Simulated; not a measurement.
Start of a relaxation of a bare Os wire along [11-20], 7 atoms a period:

```xyz
7
Lattice="16.0000 0.0000 0.0000 0.0000 15.5000 0.0000 0.0000 0.0000 2.7500" Properties=species:S:1:pos:R:3 pbc="T T T"
Os     5.6184     7.7500     1.3750
Os     7.2061     5.5750     1.3750
Os     7.2061     9.9250     1.3750
Os     8.0000     7.7500     0.0000
Os     9.5877     5.5750     0.0000
Os     9.5877     9.9250     0.0000
Os    10.3816     7.7500     1.3750
```

Method: PBE (plane waves to 420 eV, PAW). Mesh 1×1×22. No spin polarisation, so a magnetic state wasn't tested. One-dimensional cell, images about 11 Å apart. An idealised model, cut from the bulk lattice. Values not marked SOC lack spin–orbit coupling. Fermi–Dirac width 0.05 eV. Atoms and the period are free.

What does it relax into, and how much energy is released?

The free energy falls by 1.430 eV a period.

```xyz
7
Lattice="16.0000 0.0000 0.0000 0.0000 15.5000 0.0000 0.0000 0.0000 2.6413" Properties=species:S:1:pos:R:3 pbc="T T T"
Os     5.7589     7.7500     1.3206
Os     7.2379     5.6552     1.3206
Os     7.2379     9.8448     1.3206
Os     8.0422     7.7500     0.0000
Os     9.4757     5.6630     0.0000
Os     9.4757     9.8370     0.0000
Os    10.3595     7.7500     1.3206
```
